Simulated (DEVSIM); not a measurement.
Device: TiN/ZrO2/SiO2/n-Si capacitor, at 300 K.

| layer (left to right) | material | thickness (nm) | Nd (cm⁻³) |
|---|---|---|---|
| 1 | ZrO2 | 2.70 | - |
| 2 | SiO2 | 0.770 | - |
| 3 | Si | 380 | 2.3e18 |

Metal gate on the left, work function 4.7 eV. Fixed charge at the semiconductor interface 0 cm⁻² (in units of +e); no interface traps.

Constants are typed, rounded textbook-type inputs, not results; the design itself was drawn at random and stands for no fabricated device. Values at 300 K.

```csv
parameter,ZrO2,SiO2,Si
gap (eV),5.7,9,1.124
affinity (eV),2.6,0.9,4.05
permittivity,25,3.9,11.7
Nc (cm⁻³),-,-,2.86e19
Nv (cm⁻³),-,-,3.1e19
```

Model (solved in DEVSIM): 1D Poisson equation in equilibrium, Boltzmann statistics, complete ionisation; no quantum confinement or tunnelling. Metal contacts follow the ideal Schottky-Mott rule: no Fermi-level pinning, no interface dipoles.

The interface trap density was swept, all else fixed.

```
interface trap density (cm^-2 eV^-1)  minimum of the low-frequency capacitance (μF/cm²)  flat-band voltage (V)  threshold voltage (band bending 2φF) (V)
------------------------------------  -------------------------------------------------  ---------------------  ----------------------------------------
0                                                                                 0.413                   0.58                                     -0.71
1e10                                                                              0.414                   0.58                                     -0.71
1e11                                                                              0.424                   0.59                                     -0.71
3e11                                                                                  ?                   0.59                                     -0.72
1e12                                                                              0.524                   0.60                                     -0.75
2e12                                                                              0.630                   0.61                                     -0.79
```

**Question.** What belongs in the gaps?

**Answer.** 
- 3e11, minimum of the low-frequency capacitance (μF/cm²): 0.447
